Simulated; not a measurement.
## HfO2: carrier doping

Take HfO₂ (space group P4_2/nmc, No. 137) as the base.

```xyz
6
Lattice="3.6048 0.0000 0.0000 0.0000 3.6048 0.0000 0.0000 0.0000 5.2650" Properties=species:S:1:pos:R:3 pbc="T T T"
Hf     0.0000     0.0000     0.0000
Hf     1.8024     1.8024     2.6325
O      0.0000     1.8024     1.0174
O      0.0000     1.8024     3.6499
O      1.8024     0.0000     1.6151
O      1.8024     0.0000     4.2476
```

Carriers are added at fixed cell with a uniform background; the Fermi–Dirac width is that of 300 K.

All numbers come from PBE (plane waves to 420 eV, PAW, no spin-orbit coupling), earlier PAW set.

Notes on the quantities. Fermi level from band edge: Fermi level relative to the doped band's edge (positive inside the band; to 0.05 eV).

```csv
variant,Fermi level from band edge,gap character,gap between the host's bands,largest internal atomic displacement
undoped,–,"indirect, Z → Γ",4.67 eV,–
electrons 3.0×10^21 cm⁻³,+0.40 eV,"indirect, Z → Γ",?,–
electrons 7.0×10^21 cm⁻³,+0.50 eV,"indirect, Z → Γ",4.67 eV,0.012 Å
electrons 1.0×10^22 cm⁻³,+0.55 eV,"indirect, Z → Γ",4.67 eV,?
electrons 2.0×10^22 cm⁻³,+0.70 eV,–,3.51 eV,0.299 Å
holes 3.0×10^21 cm⁻³,+0.10 eV,"indirect, Z → Γ",4.74 eV,0.012 Å
holes 7.0×10^21 cm⁻³,?,"indirect, A → Γ",4.77 eV,?
holes 1.0×10^22 cm⁻³,+0.55 eV,"indirect, M → Γ",3.86 eV,0.293 Å
holes 2.0×10^22 cm⁻³,+0.70 eV,–,4.27 eV,0.299 Å
```

### Question
Fill in the withheld entries from the trend.

### Answer

- electrons 3.0×10^21 cm⁻³, gap between the host's bands: 4.66 eV
- electrons 1.0×10^22 cm⁻³, largest internal atomic displacement: 0.016 Å
- holes 7.0×10^21 cm⁻³, Fermi level from band edge: +0.15 eV
- holes 7.0×10^21 cm⁻³, largest internal atomic displacement: 0.040 Å

Charged cell with a jellium background: band edges are those of the host's band count, energies are not comparable with the neutral cell, and many-body gap narrowing is missing. Spin-orbit coupling, missing from the scalar runs, can matter with Hf. Stability against distortions was not tested. This is not the structure that HfO2 has at room temperature and ambient pressure. Labels are those of the standard path for the cell's own space group.

The program is an electronic-structure code.
